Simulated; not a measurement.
Consider Se vacancy in monolayer 1H MoSe2, neutral cell. The step: one Se atom jumps into the vacancy from a nearby Se site; the atom moves 3.11 Å along (-0.94, 0.00, 0.00) of the unit cell; the moving atom starts with neighbours Mo at 2.53, Mo at 2.54, Mo at 2.57; 2 Se at 3.22 Å and ends with Mo at 2.53, Mo at 2.54, Mo at 2.57; 2 Se at 3.22 Å. DFT values are from the program (plane-wave PAW, 420 eV unless said) in a cell of 48 host sites, spin-restricted, static, with no finite-size correction. The charge state is imposed; whether it is stable for some Fermi level was not computed. Forms of the defect that were not tried may lie lower. For the PBE band: the saddle point's order was not checked, and it lies on a symmetry element of the cell, where a band can be held.

```tsv
Level	Forward barrier (eV)	Cost of the band or of the saddle's single point
CHGNet universal potential (has no charge state), its own band	0.88	-
PBE, the Γ point alone, band relaxed	2.06	around 50 core-minutes (rough)
PBE, a 2×2×1 k-point mesh through Γ, same geometries	2.01	very roughly 9 core-minutes
r2SCAN at 500 eV, the Γ point alone, same geometries	…	very roughly 4 core-minutes
```

**Question.** Complete the blanks.

**Answer.** 
- r2SCAN at 500 eV, the Γ point alone, same geometries, Forward barrier (eV): 2.27

The program is an electronic-structure code.
